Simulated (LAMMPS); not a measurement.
One test with several potentials: a wire of Si (diamond structure), 30 Å across along [-1-12] of the conventional cell, pulled at 1e+09 /s and 300 K to an engineering strain of 0.35.

Interatomic potentials used:
- Si.edip: classical MD, pair style edip, file Si.edip (LAMMPS); Justo, Bazant, Kaxiras, Bulatov and Yip, Phys Rev B, 58, 2539 (1998)
- Si.tersoff: classical MD, pair style tersoff, file Si.tersoff (LAMMPS); Tersoff, Phys Rev B, 37, 6991 (1988)
- Si.tersoff.mod: classical MD, pair style tersoff/mod, file Si.tersoff.mod (LAMMPS); Kumagai, Izumi, Hara and Sakai, Comp Mat Sci, 39, 457 (2007)
- Si.tersoff.modc: classical MD, pair style tersoff/mod/c, file Si.tersoff.modc (LAMMPS)
- SiCGe.tersoff-Si(D)-Ge: classical MD, pair style tersoff, file SiCGe.tersoff (SiCGe.tersoff-Si(D)-Ge) (LAMMPS); Tersoff, Phys Rev B, 39, 5566 (1989)
- SiC_Erhart-Albe.tersoff: classical MD, pair style tersoff, file SiC_Erhart-Albe.tersoff (LAMMPS); Erhart and Albe, Phys Rev B, 71, 035211 (2005)

```json
[
 {"potential": "Si.edip", "Young's modulus": "120 GPa", "first peak stress": "10 GPa", "strain there": "0.11"},
 {"potential": "Si.tersoff", "Young's modulus": "20 GPa", "first peak stress": "4.7 GPa", "strain there": "0.27"},
 {"potential": "Si.tersoff.mod", "Young's modulus": "130 GPa", "first peak stress": "12 GPa", "strain there": "0.15"},
 {"potential": "Si.tersoff.modc", "Young's modulus": "130 GPa", "first peak stress": "9.2 GPa", "strain there": "0.15"},
 {"potential": "SiCGe.tersoff-Si(D)-Ge", "Young's modulus": "120 GPa", "first peak stress": "21 GPa", "strain there": "0.24"},
 {"potential": "SiC_Erhart-Albe.tersoff", "Young's modulus": "130 GPa", "first peak stress": "21 GPa", "strain there": "0.25"}
]
```

Caution (5 of the 6 rows): the potential's cutoff function between first and second neighbours stiffens stretched bonds, which raises strength and failure strain.

With Si.tersoff the wire had restructured before the pull: it started 119 Å long, against 125 to 127 Å with the others, and its mean coordination at a strain of 0.035 was 3.92, against about 3.7. Its row is therefore not that of an intact diamond-structure wire.
